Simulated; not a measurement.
Given:

```
Al2O3
1.0
    4.80503     0.00000     0.00000
   -2.40252     4.16128     0.00000
    2.40251     1.38709     4.37208
Al O
4 6
Cartesian
  2.40251   4.16128   1.93989
  2.40251   1.38709   2.43219
  0.00000   2.77419   0.24615
  4.80503   2.77419   4.12593
  3.13802   2.88734   3.27906
  1.66701   2.66103   1.09302
  5.54054   1.27393   3.27906
 -0.73551   4.27444   1.09302
  0.93150   4.16128   3.27906
  3.87353   1.38709   1.09302
```

Space group of this cell: R-3c, corundum. The cell is taken as given; by r2SCAN its mean pressure is -6.9 GPa.

Level of theory: r2SCAN (plane waves, PAW).

The current runs along the normal of the first two printed vectors; no spin-orbit coupling. Scaled by the factor s: the length along the current (ions clamped). The meshes follow the cell: 10×10×10 and 12×12 across at s = 0.97, 8×8×8 and 12×12 across at s = 1.00, 8×8×8 and 12×12 across at s = 1.03.

```json
[
 {"s": "0.97", "mean pressure (GPa)": "0.2", "slowest mid-gap decay constant κ (1/Å)": "?"},
 {"s": "1.00", "mean pressure (GPa)": "-6.9", "slowest mid-gap decay constant κ (1/Å)": "0.392"},
 {"s": "1.03", "mean pressure (GPa)": "-12.9", "slowest mid-gap decay constant κ (1/Å)": "0.374"}
]
```

Take the slope of the slowest mid-gap decay constant κ against ln s from the two given rows, extrapolate to s = 0.97, and say what the run there gives.

Slope = (0.374 − 0.392) / ln 1.03 = -0.609 1/Å. The line gives 0.392 + (-0.609) × ln 0.97 = 0.411 1/Å. The run gives 0.410 1/Å, which agrees with the line within the rounding of the given values: no curvature can be read from these rows.
